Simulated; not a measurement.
We consider TeO2 (P2₁2₁2₁, No. 19), described by LDA (plane waves, PAW).

Run with plane-wave cutoff 520 eV, 8×8×4 k mesh (along the axes of the cell as run), Fermi–Dirac smearing 0.01 eV, scalar-relativistic PAW data made under PBE.

Cell (measured lattice):

```xyz
12
Lattice="4.3510 0.0000 0.0000 0.0000 4.8980 0.0000 0.0000 0.0000 8.5760" Properties=species:S:1:pos:R:3 pbc="T T T"
Te     0.5909     4.7491     0.8713
Te     2.7664     2.5979     7.7047
Te     3.7601     2.3001     3.4167
Te     1.5846     0.1489     5.1593
O      0.7527     3.7176     2.4099
O      2.9282     3.6294     6.1661
O      3.5983     1.2686     1.8781
O      1.4228     1.1804     6.6979
O      3.1632     4.1878     0.3087
O      0.9877     3.1592     8.2673
O      1.1878     1.7388     3.9793
O      3.3633     0.7102     4.5967
```

Predict the band gap, smallest direct gap on the k points sampled and Γ–Γ gap.


- band gap = 2.89 eV
- smallest direct gap on the k points sampled = 3.03 eV
- Γ–Γ gap = 3.90 eV

Note: cell and atoms aren't relaxed at this level (largest force component 0.49 eV/Å, pressure -1.7 GPa).

Spin–orbit coupling is not included.

Computed values are for the static lattice.

The program is an electronic-structure code.
